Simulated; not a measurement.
The parent structure is SnS2 in the CdI2 type structure (space group P-3m1, No. 164; a = 3.626 Å, c = 5.573 Å; layered, stacked along the Cartesian z axis).

Now apply this change: a free-standing slab of 1 layer (3 atoms, 3 a layer) is cut normal to the stacking axis, with 15 Å of vacuum and the in-plane cell relaxed.

Levels (PAW): PBEsol-D3(BJ) (420 eV, without spin-orbit coupling); r2SCAN (500 eV, without spin-orbit coupling); HSE06 (420 eV, without spin-orbit coupling).

One geometry, relaxed with PBEsol-D3(BJ), under each level:

| level | band gap | lowest conduction level above the VBM at special points |
|---|---|---|
| PBEsol-D3(BJ) | 1.52 eV | M 1.52 eV; Γ 2.54 eV; K 2.66 eV |
| r2SCAN | 1.93 eV | M 1.93 eV; Γ 3.11 eV; K 3.07 eV |
| HSE06 | 2.43 eV | M 2.43 eV; Γ 3.55 eV; K 3.65 eV |

Single points use the geometry relaxed with PBEsol-D3(BJ). The hybrid gap comes from the SCF mesh plus the semilocal run's edge points and a few special points and is an upper bound. Stability against distortions was not tested.
